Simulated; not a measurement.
The parent structure is GaN (space group Pnma, No. 62; a = 6.065 Å, b = 3.295 Å, c = 5.409 Å).

Calculations: plane-wave PAW DFT at the PBE level (unnamed code 420 eV), no spin-orbit coupling.

One change was made to it. Results:

The largest internal atomic displacement amounts to 0.276 Å; the Fermi level relative to the doped band's edge (positive inside the band; to 0.05 eV) is +2.70 eV; the gap between the host's bands shrinks by 0.73 eV, from 1.61 eV to 0.87 eV; the gap character remains direct at Γ.

### Question
Which of these changes matches the shifts?
(A) electrons 2.0×10^22 cm⁻³
(B) holes 5.0×10^21 cm⁻³
(C) holes 7.0×10^21 cm⁻³
(D) holes 2.0×10^21 cm⁻³
(E) electrons 7.0×10^21 cm⁻³

### Answer
A, electrons 2.0×10^22 cm⁻³. For comparison, the Fermi level from band edge in the other runs: holes 5.0×10^21 cm⁻³ gives +0.35 eV; holes 7.0×10^21 cm⁻³ gives +0.40 eV; electrons 7.0×10^21 cm⁻³ gives +2.35 eV; holes 2.0×10^21 cm⁻³ gives +0.25 eV.

Carriers are added with a uniform compensating background; total energy and stress of such cells depend on the potential's zero and are not compared. Relaxations keep the symmetry of their start, so a distortion to a lower symmetry or another phase is not found. This is not the ambient-pressure structure of GaN.
